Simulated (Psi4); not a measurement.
Psi4 1.11, B3LYP/def2-svp: W(NH)(NMe)(F)(Cl) (C[N]=[W](=[NH])([F])[Cl]), 10 atoms. The geometry is a generated start, not checked to be a minimum at this level.

```
Quantity                                             Result
--------------------------  -------------------------------
task                                                 energy
method                                                b3lyp
basis                                              def2-svp
memory                                                 3 GB
maxiter                                                 100
keys of the molecule block                      symmetry c1
scf_type                                       df (default)
e_convergence                               1e-06 (default)
d_convergence                               1e-06 (default)
dft_radial_points                              75 (default)
dft_spherical_points                          302 (default)
effective core potentials   those of the basis set, past Kr
basis functions                                         126
grid points                                          216431
```

```xyz
10

W     -0.1431    -0.0581     1.3297
N      1.1190    -1.2946     1.5344
H      1.8515    -1.9982     1.4315
N     -0.3722     0.3582    -0.3887
C     -0.2948     0.4440    -1.7995
H     -1.1787     0.9404    -2.2146
H      0.5899     1.0215    -2.0925
H     -0.2173    -0.5576    -2.2415
F     -1.8149    -0.6431     2.0517
Cl     0.4605     1.7875     2.3896
```

Charge 0 and multiplicity 1 are set for this test and not shown to be the ground state.

With the defaults (diis = true, scf_initial_accelerator = adiis, damping_percentage = 0, diis_max_vecs = 10, soscf = false, soscf_start_convergence = 0.01, guess = auto, which took SAD) it converges in 12 SCF iterations. One run each on 2 threads, with these changes:
- diis_max_vecs = 3
- guess = sapgau
- soscf = true, soscf_start_convergence = 0.1
- diis = false, scf_initial_accelerator = none, damping_percentage = 60
- diis_max_vecs = 6
- damping_percentage = 20
- guess = sap
- guess = modhuckel
- diis_max_vecs = 20

Task: Name the settings that don't reach the solution of the defaults.

Result: No convergence: diis = false, scf_initial_accelerator = none, damping_percentage = 60 (the run ends without SCF convergence in 100 iterations). The rest reach the solution of the defaults.

| setting | SCF iterations | JK calls | end |
|---|---|---|---|
| soscf = true, soscf_start_convergence = 0.1 | 7 | 28 | same solution |
| the defaults | 12 | 13 | same solution |
| diis_max_vecs = 20 | 12 | 13 | same solution |
| diis_max_vecs = 6 | 12 | 13 | same solution |
| guess = modhuckel | 14 | 55 | same solution |
| guess = sapgau | 16 | 16 | same solution |
| guess = sap | 18 | 18 | same solution |
| damping_percentage = 20 | 20 | 21 | same solution |
| diis_max_vecs = 3 | 95 | 96 | same solution |
| diis = false, scf_initial_accelerator = none, damping_percentage = 60 | 100 | 101 | no convergence |

An SOSCF iteration holds several JK calls; a Hückel guess adds calls on atoms. 1 further run of the study ended by our limits or in an error and is left out.
